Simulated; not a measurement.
## Point defect Mo vacancy + N vacancy in an ordered model of Mo2N (I4_1/amd)

The numbers are results of PBE, PAW (plane waves to 420 eV), not measurements. Details: 48-site cell; 4×4×5 shifted k-points; start: the Mo site; N 2.09 Å away; not converged in cell size; the relaxation kept the symmetry of the starting site; relaxed from one start, so a lower configuration may exist; flagged in the runs: a host that isn't quite at rest in this cell.

Neighbours after relaxation, in Å: of the emptied Mo site: N 2.09, N 2.09; of the emptied N site: Mo 1.78, Mo 2.10, Mo 2.10, Mo 2.14, Mo 2.14.

Formation energies E_f are those of the neutral cell. Chemical conditions: Mo-rich (Δμ(Mo) = 0.00 eV, Δμ(N) = -0.80 eV; only phases computed here count, gases as isolated molecules at 0 K); N-richest allowed (Δμ(Mo) = -0.002 eV, Δμ(N) = -0.80 eV, bounded by MoN (P6_3mc); only phases computed here count, gases as isolated molecules at 0 K). Reference phases: Mo: bcc Mo, N: N2 molecule in a box.

The name describes the start; the neighbours show where the atoms ended.

| charge | moment (μB) | largest move off a lattice site (Å) | E_f, Mo-rich (eV) | E_f, N-richest allowed (eV) |
|---|---|---|---|---|
| 0 | not spin-polarised | 0.31 | 1.88 | 1.88 |

Flagged in the runs: a host that isn't quite at rest in this cell.

All states together cost very roughly 80 core-minutes.
